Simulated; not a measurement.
MgTe in the zinc blende type, held in plane at the (001) lattices named and relaxed along the normal at PBE; tensile side. Left out are strains over 5 %, unequal in-plane strains and gaps under 0.1 eV.

Values marked by level come from PBE (plane waves to 420 eV, PAW); HSE06 (plane waves to 420 eV, PAW). Geometries and values that name no level are of the first. Spin–orbit coupling is left out; with elements this heavy it can move edges by tenths of an eV. HSE06 ran on meshes of its own (4×4×3); its edges and gaps are taken over the mesh and over extra points off it, mostly where PBE has its edges.

```tsv
in-plane lattice of	in-plane strain (%)	HSE06 gap (eV)
CdTe	1.660	3.05
InSb	2.020	3.02
HgTe	2.210	3.00
CdTe +1 %	2.680	withheld
MgTe +3 %	3.000	2.95
CdTe +2 %	3.700	2.90
```

Problem. Fit y = a + b x to the rows shown by least squares, with x the second column and y the third, and predict the withheld row.

Solution. The fit gives a = 3.165 and b = -0.0721, with a root-mean-square miss of 0.003 on the rows shown. At x = 2.680 it predicts 2.97; the run gives 2.97, a miss of 0.00.
